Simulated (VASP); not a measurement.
GaSb: stress against strain

GaSb (zinc blende, F-43m, 28.496 Å³/atom and stress up to 0.14 GPa in the relaxed cell, cube axes along x, y and z) under a strain ε along a cube axis (axis z), the other axes held. PBEsol in VASP (plane waves, PAW), 480 eV, 10×10×10 Γ-centred mesh, Methfessel-Paxton smearing 0.10 eV; ions are relaxed, or left where forces stay under 0.02 eV/Å, within the symmetry of each cell. Stress is positive for a compressed cell.

Here s stands for strain and y for stress zz.

| strain (%) | stress zz (GPa) |
|---|---|
| -3.00 | ? |
| -1.50 | 1.37 |
| -1.00 | 0.95 |
| -0.50 | 0.54 |
| 0.00 | 0.14 |
| 0.50 | -0.26 |
| 1.00 | -0.65 |
| 1.50 | -1.04 |

Taking a straight line for y over the 7 complete rows: Means: s 0, y 0.150. About the means, the sum of products is -5.6150 and the sum of squares of s is 7.0000; the slope is their ratio. Least squares gives y = 0.150 - 0.8021·s. Residuals (row less fit): 0.017, -0.002, -0.011, -0.010, -0.009, 0.002, 0.013; standard error 0.012 (degrees of freedom: 5). The slope gives the elastic constant C11 = 80.2 ± 0.5 GPa (± standard error of the fit, which holds the terms cut off).

Problem. Estimate the missing y (s = -3.00); what did the run itself give?

Solution. y = 0.150 - 0.8021 × (-3.0) = 2.556 GPa. The calculation gives 2.68 GPa, 0.124 GPa above the prediction (3.3 % of the range of y in the table). The row lies outside the fitted rows, so this is an extrapolation. From the scatter of the fitted rows alone, a prediction at this place has a standard error of 0.019 GPa, so the miss is 6.5 times that.

A polynomial of degree 2 through the 12 other runs of the series gives 2.66 there, so most of the miss is curvature that the fit leaves out. This level leaves no gap over 0.05 eV at strain -0.50, 0.00, 0.50, 1.00, 1.50 %. Spin-orbit coupling is left out, which can shift these values for the heavy elements here. Rows are the converged runs of the series near zero and its far end, less any whose ions stayed unrelaxed beside relaxed ones; series whose fitted rows scatter by over a few per cent of the range, as at a crossing or softening among them, aren't shown in this form. Most that stay on the fit to the last digits aren't either.
